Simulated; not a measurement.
**PbSe, response to strain**

Take PbSe in the rock salt structure (space group Fm-3m, No. 225; a = 6.218 Å) as the base. Axes: x, y, z lie along the cube axes.

Strains are applied to the cell and any free atomic positions relax.

Level of theory: PBE (PAW, no spin-orbit coupling).

Candidates:
(a) uniaxial strain ε_zz = −0.50 %
(b) uniaxial strain ε_zz = −1.50 %
(c) uniaxial strain ε_zz = −1.00 %
(d) uniaxial strain ε_zz = −3.00 %
(e) uniaxial strain ε_zz = −2.00 %

Notes on the quantities. energy relative to the base: free energy F.

Order them by energy relative to the base, highest first.

(d) uniaxial strain ε_zz = −3.00 % (+11 meV/atom), (e) uniaxial strain ε_zz = −2.00 % (+4.7 meV/atom), (b) uniaxial strain ε_zz = −1.50 % (+2.6 meV/atom), (c) uniaxial strain ε_zz = −1.00 % (+1.1 meV/atom), (a) uniaxial strain ε_zz = −0.50 % (+0.3 meV/atom)

Whether these cells are dynamically stable was not tested.
